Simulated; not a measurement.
Tunnelling through a barrier is set by its complex band structure: the current falls as exp(−2κd) with the smallest κ.

Given:

```yaml
crystal:
  lattice:
    - [3.85047, 0.00000, 0.00000]
    - [0.00000, 3.85047, 0.00000]
    - [1.92523, -1.92523, 2.72269]
  atoms:
    - { symbol: Li, position: [0.00000, 0.00000, 0.00000] }
    - { symbol: Br, position: [0.50000, 0.50000, 0.00000] }
```

The cell is taken as given; by r2SCAN it stands under a pressure of 0.6 GPa.

Transport runs along the normal of the first two printed cell vectors, the (001) plane of the conventional cell.

The gap is the functional's own. No spin-orbit coupling. Mid-gap values are those at the computed energy nearest the middle.

Q: Compute, with r2SCAN, the band gap and the smallest decay constant κ at mid-gap.

A: Gap 5.97 eV on a 12×12×12 mesh; κ = 0.404 1/Å, at (0.500, 0.000) of the in-plane reciprocal vectors. At the zone centre the slowest state has κ = 0.41 1/Å.
